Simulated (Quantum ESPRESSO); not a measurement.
## One base run on Ba3NaOs2O9 (P6_3/mmc, 30 atoms in the cell) and variants with one or two settings moved

```yaml
crystal:
  lattice:
    - [6.01941, 0.00000, 0.00000]
    - [-3.00970, 5.21296, 0.00000]
    - [0.00000, 0.00000, 14.67073]
  atoms:
    - { symbol: Ba, position: [0.66667, 0.33333, 0.08832] }
    - { symbol: Ba, position: [0.33333, 0.66667, 0.58832] }
    - { symbol: Ba, position: [0.66667, 0.33333, 0.41168] }
    - { symbol: Ba, position: [0.33333, 0.66667, 0.91168] }
    - { symbol: Ba, position: [0.00000, 0.00000, 0.25000] }
    - { symbol: Ba, position: [0.00000, 0.00000, 0.75000] }
    - { symbol: Na, position: [0.00000, 0.00000, 0.00000] }
    - { symbol: Na, position: [0.00000, 0.00000, 0.50000] }
    - { symbol: Os, position: [0.33333, 0.66667, 0.16115] }
    - { symbol: Os, position: [0.66667, 0.33333, 0.66115] }
    - { symbol: Os, position: [0.33333, 0.66667, 0.33885] }
    - { symbol: Os, position: [0.66667, 0.33333, 0.83885] }
    - { symbol: O, position: [0.18085, 0.36170, 0.09100] }
    - { symbol: O, position: [0.81915, 0.18085, 0.59100] }
    - { symbol: O, position: [0.63830, 0.81915, 0.09100] }
    - { symbol: O, position: [0.81915, 0.63830, 0.59100] }
    - { symbol: O, position: [0.18085, 0.81915, 0.09100] }
    - { symbol: O, position: [0.36170, 0.18085, 0.59100] }
    - { symbol: O, position: [0.63830, 0.81915, 0.40900] }
    - { symbol: O, position: [0.81915, 0.18085, 0.90900] }
    - { symbol: O, position: [0.18085, 0.36170, 0.40900] }
    - { symbol: O, position: [0.36170, 0.18085, 0.90900] }
    - { symbol: O, position: [0.18085, 0.81915, 0.40900] }
    - { symbol: O, position: [0.81915, 0.63830, 0.90900] }
    - { symbol: O, position: [0.02060, 0.51030, 0.25000] }
    - { symbol: O, position: [0.51030, 0.02060, 0.75000] }
    - { symbol: O, position: [0.48970, 0.51030, 0.25000] }
    - { symbol: O, position: [0.97940, 0.48970, 0.75000] }
    - { symbol: O, position: [0.48970, 0.97940, 0.25000] }
    - { symbol: O, position: [0.51030, 0.48970, 0.75000] }
```

Base run A: PBEsol, GBRV 1.5 ultrasoft (PBESOL) pseudopotentials run with Quantum ESPRESSO, self-consistent single point.

Its settings: ecutwfc = 40 Ry; ecutrho = 320 Ry; occupations = smearing; smearing = cold; degauss = 0.0147 Ry; K_POINTS = automatic 3 3 1 0 0 0; conv_thr = 1e-10 Ry.

The starting cell comes from a database of published, mostly measured structures (it also holds non-ambient and calculated ones), without a prior relaxation at this level. Its lattice was rescaled by a random factor within 2.5 % of one. Spin polarisation is off. In the base run, with a pressure of about -9 GPa the cell is away from its equilibrium volume at this level. Without a gap this mesh is coarse (it stands for a supercell whose shortest vector is 15 Å).

ΔF is the free energy per atom less that of run A. 

```csv
run,nbnd,ΔF (meV/atom),pressure (GPa),largest force (eV/Å)
A,default,0.00,-8.62,0.985
B,125,3.3,-8.58,1.315
C,126,1.34,-8.65,1.038
```

Run B against A: The free energy rises by 3.3 meV/atom, the pressure stays near -8.58 GPa while the zz stress (positive for compression) goes from -8.92 to -7.77 GPa and the largest force goes from 0.985 to 1.315 eV/Å.

Run C against A: The free energy rises by 1.3 meV/atom, the pressure moves little (-8.62 to -8.65 GPa) and the largest force goes from 0.985 to 1.038 eV/Å.
